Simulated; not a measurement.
Functionals compared on H on the 1x1 (101) surface of tetragonal ZrO2 (a metastable polymorph) (cut with top plane O), one in a 2x1 cell, started at the site 'top O', in the program (plane waves, PAW). The structure was relaxed with PBE; the other rows are single points on it, each with its references at the same level. Cutoff 420 eV (500 eV for r2SCAN). The points keep PBE's geometry, so the relaxation of a polaron and the settling of charge on one site are left out.

Host crystal: tetragonal ZrO2, with a band gap (PBE, scalar-relativistic without spin-orbit coupling).

Model: 37-atom slab, 7.6 Å thick at the start under the adsorbate (thin: gaps and levels are the slab's own), 3x3x1 mesh, Fermi-Dirac 0.01 eV, dipole correction, 16 atoms held, the rest relaxed; symmetry of the start imposed; spin-polarised, ending with about 1.0 μB a cell; orders that need a larger cell were not tried, no spin-orbit, no U, no dispersion correction. At the end it is bonded to O. In PBE it is, or lies within 0.03 eV of, the lowest of the starts that converged. These notes are the PBE run's. r2SCAN: The program's check for a lower electronic state was not made. Adsorption energies are against ½ H2(g). A negative adsorption energy means that the adsorbate is more stable on the surface than in its reference.

```tsv
functional	adsorption energy (eV)	magnetic moment of the cell (μB)	rough cost of the single point
PBE	0.94	1.00	–
RPBE	(withheld)	1.00	roughly 7 core-minutes
r2SCAN	1.05	1.00	about 11 core-minutes (a rough figure)
```

### Question
Some entries are withheld; supply them.

### Answer

- RPBE, adsorption energy (eV): 1.04

The program is an electronic-structure code.
